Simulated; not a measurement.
## Relaxed reversal path of CdS (wurtzite, P6_3mc)

Climbing-image nudged elastic band at fixed cell from the polar structure to its inverse, LDA density-functional theory (plane waves, PAW). P counts from the mean of the two ends.

```
image  s (Å)  E (meV/atom)  gap on the k mesh (eV)  P (μC/cm²)
-----  -----  ------------  ----------------------  ----------
0       0.00           0.0                    1.03        54.9
1       0.28          61.3                    0.94        39.9
2       0.57         147.2                    0.82        24.3
3       0.85         175.8                    1.06        10.1
4       1.14         166.8                    1.30        -0.4
5       1.42         175.8                    1.04       -10.7
6       1.70         145.4                    0.82       -24.7
7       1.98          60.0                    0.94       -40.2
8       2.27           0.0                    1.03       -54.9
```

The cell is clamped and the switching is periodic in it; domain walls, strain relief and fields are absent. Other reversal paths can lie lower, and the path does not show that the crystal can be switched.

The program is a quantum-chemistry and plane-wave code.
